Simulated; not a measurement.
AgGa(Se,S)2: Ag2Ga2S3Se

A 16-atom cell of AgGa(Se,S)2 started in the chalcopyrite structure, site fractions Se 0.250, S 0.750, short-range order -0.11 among the nearest mixed sites of the first mixed sublattice (0 is random, a negative value favours unlike neighbours), space group P1 at the end.

Computed with PBE (plane waves to 420 eV, PAW). No spin–orbit coupling; PBE gaps are too small against experiment. Its k-point mesh 4×4×2, Fermi–Dirac width 0.01 eV.

* **volume per atom**: 22.95 Å³
* **Ag–S bonds (within 1.22 times the sum of covalent radii)**: 2.563 Å on average, from 2.528 to 2.587 (12)
* **Ga–S bonds (within 1.22 times the sum of covalent radii)**: 2.325 Å on average, from 2.318 to 2.329 (12)
* **Ag–Se bonds (within 1.22 times the sum of covalent radii)**: 2.676 Å on average, from 2.664 to 2.683 (4)
* **Ga–Se bonds (within 1.22 times the sum of covalent radii)**: 2.438 Å on average, from 2.435 to 2.441 (4)
* **PBE gap over the mesh and listed points off it**: 0.74 eV

```
CELL_PARAMETERS angstrom
      5.83173     0.00046    -0.01602
      0.00045     5.84953     0.01617
     -0.02950     0.02978    10.76651
ATOMIC_POSITIONS crystal
  Ag 0.99516 0.00767 0.99906
  Ag 0.52936 0.49644 0.49824
  Ag 0.98212 0.48106 0.24051
  Ag 0.51353 0.99467 0.76178
  Ga 0.99204 0.99574 0.50055
  Ga 0.49638 0.50592 0.00031
  Ga 0.50096 0.00109 0.24406
  Ga 0.99716 0.51113 0.75545
  Se 0.22237 0.25257 0.62796
  S  0.71338 0.75354 0.12109
  S  0.74795 0.29800 0.87806
  Se 0.24581 0.76827 0.37068
  S  0.28807 0.25183 0.12152
  S  0.78170 0.75411 0.62941
  S  0.74787 0.20660 0.37191
  S  0.24614 0.72135 0.87940
```
